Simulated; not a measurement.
We consider rutile NiF2, described by revPBE (PAW).

Settings: plane-wave cutoff 520 eV, 8×8×12 k mesh (along the axes of the cell as run), Fermi–Dirac smearing 0.01 eV, spin-polarised with parallel moments, scalar-relativistic PAW data made under PBE.

Energies at three volumes about the minimum:

```
V (Å³/atom)  E − E_lowest (meV/atom)
-----------  -----------------------
11.765                          1.42
12.005                          0.00
12.245                          1.32
```

Task: Fit a parabola by hand: where is the minimum, and what is the bulk modulus?

Result: Slopes: (0.00 − 1.42)/(12.005 − 11.765) = -5.917 and (1.32 − 0.00)/(12.245 − 12.005) = 5.500 meV/Å³. Curvature E″ = 2 × (5.500 − (-5.917))/(12.245 − 11.765) = 47.571 meV/Å⁶. From the middle of the first interval, the slope vanishes at V0 = 11.8850 − (-5.917)/47.571 = 12.009 Å³/atom. B = V0 E″ = 12.009 × 47.571 meV/Å³ × 0.1602 GPa per meV/Å³ = 91.5 GPa. The full Birch–Murnaghan fit to all volumes gives V0 = 12.004 Å³/atom and B0 = 91.3 GPa.

Shape and atoms are relaxed at each volume.

Note: the magnetic order was assumed, not searched for or taken from measurement; the volume lies 8 % above that of the published cell; without U or exact exchange, gaps and moments of open d shells tend to come out too small; the bulk modulus comes from volumes at which shape and atoms were relaxed.

The program is a quantum-chemistry and plane-wave code.
